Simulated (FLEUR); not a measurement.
## FLEUR on CrCo3 (Pm-3m, 4 atoms in the cell)

No slip was planted in this input, yet its SCF did not converge at the first settings. Method: DFT, LDA (Vosko-Wilk-Nusair), all-electron FLAPW (FLEUR), scalar-relativistic valence.

Input as run:

```xml
<?xml version="1.0" encoding="UTF-8" standalone="no"?>
<fleurInput fleurInputVersion="0.39">
   <comment>
      CrCo3                                                                                               
   </comment>
   <calculationSetup>
      <cutoffs Kmax="3.6" Gmax="14.4" GmaxXC="14.4" numbands="0"/>
      <scfLoop itmax="60" minDistance="0.00001" maxIterBroyd="15" imix="Anderson" alpha="0.05" precondParam="0.0" spinf="2.0"/>
      <coreElectrons ctail="T" frcor="F" kcrel="0" coretail_lmax="0"/>
      <xcFunctional name="vwn" relativisticCorrections="F"/>
      <magnetism jspins="2"/>
      <soc l_soc="F" theta="0.0" phi="0.0" spav="F"/>
      <expertModes spex="0" secvar="F"/>
      <geometryOptimization l_f="T" forcealpha="1.0" forcemix="BFGS" epsdisp="0.00001" epsforce="0.00001"/>
      <ldaU l_linMix="F" mixParam="0.05" spinf="1.0"/>
   </calculationSetup>
   <cell>
      <bzIntegration valenceElectrons="59.0" mode="gauss" fermiSmearingEnergy="0.00367493">
         <kPointListSelection listName="default-1"/>
         <!-- k-points included here -->
         <xi:include xmlns:xi="http://www.w3.org/2001/XInclude" href="kpts.xml"> </xi:include>
      </bzIntegration>
      <!-- symmetry operations included here -->
      <xi:include xmlns:xi="http://www.w3.org/2001/XInclude" href="sym.xml"> </xi:include>
      <bulkLattice scale="1.0">
         <bravaisMatrix>
            <row-1>    6.6012706669499526     0.0000000000000000     0.0000000000000000</row-1>
            <row-2>    0.0000000000000000     6.6012706669499526     0.0000000000000000</row-2>
            <row-3>    0.0000000000000000     0.0000000000000000     6.6012706669499526</row-3>
         </bravaisMatrix>
      </bulkLattice>
   </cell>
   <atomSpecies>
      <species name="Chromium (3.000" element="Cr" atomicNumber="24">
         <mtSphere radius="2.18" gridPoints="753" logIncrement="0.016"/>
         <atomicCutoffs lmax="8" lnonsphr="6"/>
         <electronConfig flipSpins="F">
            <coreConfig>(1s1/2) (2s1/2) (2p1/2) (2p3/2)</coreConfig>
            <valenceConfig>(3s1/2) (3p1/2) (3p3/2) (4s1/2) (3d3/2) (3d5/2)</valenceConfig>
            <stateOccupation state="(4s1/2)" spinUp="0.5" spinDown="0.5"/>
            <stateOccupation state="(3d3/2)" spinUp="1.0" spinDown="1.0"/>
            <stateOccupation state="(3d5/2)" spinUp="3.0" spinDown="0.0"/>
         </electronConfig>
         <energyParameters s="4" p="4" d="3" f="4"/>
         <lo type="SCLO" l="0" n="3" eDeriv="0"/>
         <lo type="SCLO" l="1" n="3" eDeriv="0"/>
      </species>
      <species name="Cobalt (Co3.000" element="Co" atomicNumber="27">
         <mtSphere radius="2.18" gridPoints="753" logIncrement="0.016"/>
         <atomicCutoffs lmax="8" lnonsphr="6"/>
         <electronConfig flipSpins="F">
            <coreConfig>(1s1/2) (2s1/2) (2p1/2) (2p3/2) (3s1/2)</coreConfig>
            <valenceConfig>(3p1/2) (3p3/2) (4s1/2) (3d3/2) (3d5/2)</valenceConfig>
            <stateOccupation state="(3d3/2)" spinUp="2.0" spinDown="0.8"/>
            <stateOccupation state="(3d5/2)" spinUp="3.0" spinDown="1.2"/>
         </electronConfig>
         <energyParameters s="4" p="4" d="3" f="4"/>
         <lo type="SCLO" l="1" n="3" eDeriv="0"/>
      </species>
   </atomSpecies>
   <atomGroups>
      <atomGroup species="Chromium (3.000">
         <relPos label="                   1">.0000000000 .0000000000 .0000000000</relPos>
         <force calculate="T" relaxXYZ="TTT"/>
      </atomGroup>
      <atomGroup species="Cobalt (Co3.000">
         <relPos label="                   2">1.000/2.000 1.000/2.000 .0000000000</relPos>
         <relPos label="                   3">.0000000000 1.000/2.000 1.000/2.000</relPos>
         <relPos label="                   4">1.000/2.000 .0000000000 1.000/2.000</relPos>
         <force calculate="T" relaxXYZ="TTT"/>
      </atomGroup>
   </atomGroups>
   <output dos="F" band="F" slice="F">
      <checks vchk="F" cdinf="F"/>
      <bandDOS minEnergy="-.5*Htr" maxEnergy="0.5*Htr" sigma="0.015" storeEVData="T"/>
      <vacuumDOS vacdos="F" integ="F" star="F" nstars="0" locx1="0.0" locy1="0.0" locx2="0.0" locy2="0.0" nstm="0" tworkf="0.0"/>
      <unfoldingBand unfoldBand="F" supercellX="1" supercellY="1" supercellZ="1"/>
      <plotting iplot="0" polar="F">
         <plot TwoD="T" vec1="  1.0  0.0  0.0" vec2="  0.0  1.0  0.0" vec3="  0.0  0.0  1.0" zero="  0.0  0.0  0.0" file="plot"/>
      </plotting>
      <chargeDensitySlicing numkpt="0" minEigenval="0.0" maxEigenval="0.0" nnne="0" pallst="F"/>
      <specialOutput eonly="F"/>
      <magneticCircularDichroism mcd="F" energyLo="-10.0" energyUp="0.0"/>
   </output>
  <!-- We include the file relax.xml here to enable relaxations (see documentation) -->
  <xi:include xmlns:xi="http://www.w3.org/2001/XInclude" href="relax.xml"> <xi:fallback/> </xi:include>
</fleurInput>

<!--
Command line when calling inpgen (only for documentation purposes):
inpgen -f inp.txt

Initial (original) inpgen input (only for documentation purposes):
CrCo3
&input film=f /
3.4932420000 0.0000000000 0.0000000000
0.0000000000 3.4932420000 0.0000000000
0.0000000000 0.0000000000 3.4932420000
1.8897261246
1.0 1.0 1.0

4
24 0.0000000000 0.0000000000 0.0000000000 : 3.00
27 0.5000000000 0.5000000000 0.0000000000 : 3.00
27 0.0000000000 0.5000000000 0.5000000000 : 3.00
27 0.5000000000 0.0000000000 0.5000000000 : 3.00

&comp jspins=2 /
&exco xctyp='vwn' /
&kpt div1=9 div2=9 div3=9 /
&end /
-->
```

Output (repeated stretches shortened):

```
 Iteration:     1   Distance:      82.50059663 me/bohr^3
 Iteration:     2   Distance:      56.53754995 me/bohr^3
 Iteration:     3   Distance:      30.12154972 me/bohr^3
 Iteration:     4   Distance:      54.78805233 me/bohr^3
 Iteration:     5   Distance:      63.95230419 me/bohr^3
   [... 51 lines left out ...]
 Iteration:    57   Distance:       0.02999698 me/bohr^3
 Iteration:    58   Distance:       0.02946545 me/bohr^3
 Iteration:    59   Distance:       0.02896008 me/bohr^3
 Iteration:    60   Distance:       0.02408228 me/bohr^3
 Run finished successfully
 Stop message:
   all done

[file out, last iteration]
             iter=     60
[...]
          total density-effective poten   -8.2995349771E+03
          total charge density-energy d   -2.1871613621E+02
 Updated energy parameters for spin:           1
 Updated energy parameters for spin:           2
[...]
 fermi energy and band-weighting factors:

[...]
FERMIE:
   [... lines left out ...]
          first approx. to ef    (T=0)  :   0.404432 htr   (energy of the highest occ. eigenvalue)
          total moment                 =     0.49314
 Direct bandgap for spin            1 :    7.0937659179536317E-003  Htr
 Direct bandgap for spin            2 :    1.2571966072262297E-003  Htr
   [... lines left out ...]
          valence density: spin= 1
[...]
     l-like charge
     atom     s        p        d        f        total
 -->  1    1.13365  3.10228  1.31061  0.01376    5.56380
 -->  2    0.19555  3.17949  3.85182  0.01081    7.24072
          valence density: spin= 2
[...]
     l-like charge
     atom     s        p        d        f        total
 -->  1    1.14387  3.12277  2.49408  0.01396    6.77816
 -->  2    0.19367  3.18470  3.23316  0.01229    6.62729
          total charge for spin  1=   29.746570
          interst. charge =       2.460600
          mt charge=              5.563796    7.240725
          total charge for spin  2=   29.253430
          interst. charge =       2.593406
          mt charge=              6.778158    6.627289
          total charge  =   59.000000
               n    l     j    energy       weight
          atom type    1  (spin 1)
          0.00000000  electrons lost from core.
               n    l     j    energy       weight
```

**Question.** Which changes of the SCF settings fix it?

**Answer.** This is not unique; one that fits is Convergence came with: precondParam: 0 → 0.7.

```json
[
 {"change": "precondParam: 0 → 1", "ending": "not converged", "iterations": "60", "energy (eV/atom)": "–", "net moment (μB/atom)": "–"},
 {"change": "alpha: 0.05 → 0.1", "ending": "not converged", "iterations": "60", "energy (eV/atom)": "–", "net moment (μB/atom)": "–"},
 {"change": "precondParam: 0 → 0.7", "ending": "converged", "iterations": "54", "energy (eV/atom)": "-35526.9213", "net moment (μB/atom)": "0.12"},
 {"change": "precondParam: 0 → 0.3", "ending": "not converged", "iterations": "60", "energy (eV/atom)": "–", "net moment (μB/atom)": "–"},
 {"change": "mode: gauss → hist; fermiSmearingEnergy: 0.00367493 Htr → 0.00734986 Htr", "ending": "not converged", "iterations": "60", "energy (eV/atom)": "–", "net moment (μB/atom)": "–"}
]
```

The starting cell comes from a database of computed structures (which also holds hypothetical and non-ambient phases and stackings), without a prior relaxation at this level. Its lattice was rescaled by a random factor within 2.5 % of one.
